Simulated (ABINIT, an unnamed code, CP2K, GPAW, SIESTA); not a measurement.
# BeO (P6_3mc, 4 atoms in the cell) computed with different codes at matched settings

Band-structure calculation.

```
BeO
1.0
    2.71718     0.00000     0.00000
   -1.35859     2.35315     0.00000
    0.00000     0.00000     4.41322
Be O
2 2
Direct
  0.33333   0.66667   0.00016
  0.66667   0.33333   0.50016
  0.33333   0.66667   0.37734
  0.66667   0.33333   0.87734
```

Shared settings, as the unnamed code writes them: kpoints.mp_grid.grid = 9 9 5; scf.occupations.method = fixed. Potentials and cutoffs stand in the table.

```tsv
code	model	gap along the path (eV)	smallest direct gap (eV)	cutoff
ABINIT	PBE, PAW (JTH v2.0 PBE PAW)	7.40	7.40	24 Ha
SIESTA	GGA PBE, numerical atomic orbitals DZP, PseudoDojo PBE standard norm-conserving potentials (rewritten from UPF to PSML)	7.34	7.34	grid 300 Ry
unnamed code	PBE, PAW files	7.40	7.40	default
GPAW	PBE, GPAW PAW datasets PBE (gpaw-data 1.0.1)	7.40	7.40	950 eV
CP2K	PBE, GPW, DZVP-MOLOPT-SR-GTH basis, GTH-PBE potentials (GTH_POTENTIALS)	7.36	7.36	grid 600 Ry
```

The spread over the programs that give each value: gap along the path within 0.06 eV; smallest direct gap within 0.06 eV.

SIESTA and CP2K use small atom-centred bases, whose incompleteness enters pressures, forces and empty levels differently from a plane-wave cutoff.

The starting cell comes from a database of computed structures (which also holds hypothetical and non-ambient phases and stackings), without a prior relaxation at this level. Its lattice was rescaled by a random factor within 2.5 % of one.

Left out of this page: Quantum ESPRESSO and FLEUR (not drawn, or without a comparable value).

Keys are those of the unnamed code.
